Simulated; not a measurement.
## zincblende ZnS (F-43m) under uniaxial stress along [001]

Cell and atoms are relaxed with PBEsol to each stress (compression positive); bands and masses by r2SCAN with spin-orbit coupling, rigid bands (plane waves, PAW). Strains are changes of length against the unloaded cell.

ZnS has the cubic space group F-43m (No. 216), the zinc blende structure, Pearson symbol cF8. Conventional cell: a = 5.357 Å, b = 5.357 Å, c = 5.357 Å, α = 90.00°, β = 90.00°, γ = 90.00°. Zn on 4a has 4 S at 2.319 Å (tetrahedral). S on 4c is coordinated by 4 Zn at 2.319 Å (tetrahedral). (Neighbours: up to the widest gap in distance over summed covalent radii, below 1.35, at either atom; cation-cation and far metal-metal contacts left out.)
(The calculation used a cell of 2 atoms; values per cell refer to that cell.)

| stress (GPa) | strain [001] (%) | strain [100] (%) | gap (eV) | mₑ* [001] | mₑ* [100] | mₕ* [001] | mₕ* [100] |
|---|---|---|---|---|---|---|---|
| -5.00 | 7.42 | -2.59 | 2.503 | 0.197 | 0.20 | 0.75 | 0.59 |
| -3.00 | 4.67 | -1.68 | 2.617 | 0.20 | 0.21 | 0.77 | 0.62 |
| -1.00 | 1.66 | -0.62 | 2.720 | 0.21 | 0.21 | 0.85 | 0.73 |
| 0 | 0 | 0 | 2.770 | 0.21 | 0.21 | 0.85 | 0.85 |
| 1.00 | -1.78 | 0.68 | 2.744 | 0.21 | 0.21 | 0.68 | 0.79 |
| 3.00 | -6.01 | 2.38 | 2.666 | 0.21 | 0.21 | 0.41 | 0.74 |
| 5.00 | -11.99 | 4.94 | 2.584 | 0.21 | 0.21 | 0.34 | 0.77 |

[001] is the direction of the load; [010] strains as [100]. Masses are conductivity masses at 300 K in electron masses.

Question: From the two loads next to zero, find the Young modulus and the ratio of transverse to axial strain.

Answer: Between -1.00 and 1.00 GPa the strain along [001] changes by -3.44 % and that along [100] by 1.30 %. The modulus is 2.00/0.0344 = 58 GPa and the ratio of the strains 0.38 (PBEsol, atoms relaxed). Along [001] C₁₁ = E(1 − ν)/((1 + ν)(1 − 2ν)) and C₁₂ = C₁₁ν/(1 − ν), which gives C₁₁ ≈ 107 GPa and C₁₂ ≈ 65 GPa.

Question: Is the response still linear at the largest tension?

Answer: The modulus predicts 8.60 % at -5.00 GPa; the table has 7.42 %, so the crystal is stiffer there.

Question: How fast does the gap move on either side of zero load?

Answer: Under tension, (2.720 − 2.770) eV over -1.00 GPa = 50 meV/GPa, or about -3.0 eV per unit strain; under compression, (2.666 − 2.770) eV over 3.00 GPa = -35 meV/GPa, or about 1.7 eV per unit strain. The two slopes part by 85 meV/GPa; gaps are resolved to about 0.01 eV, which allows 13 meV/GPa, so they differ, even in sign: the gap has a turning point near zero load.

Question: Take the carrier density and the relaxation time as fixed, so that ρ ∝ m*. What gauge factor (Δρ/ρ)/ε follows for current along [001] at the loads next to zero?

Answer: holes at 1.00 GPa: (0.68/0.85 − 1)/-0.0178 ≈ 11. These are means over a finite load; the small-strain gauge factor differs, most where the load has already emptied the upper valleys or bands. Carriers and loads whose mass moves by under 12 % aren't resolved and aren't listed. The change of shape, which adds a term of order 1 to 2, and that of the scattering between valleys or bands are left out.

Masses are those of dilute carriers in rigid bands with one relaxation time, without polarons. Third decimals of gaps are kept for the arithmetic. Every relaxation keeps the zincblende phase (space group I-4m2 under this load), so a transition, a distortion that breaks the symmetry or fracture can't show.
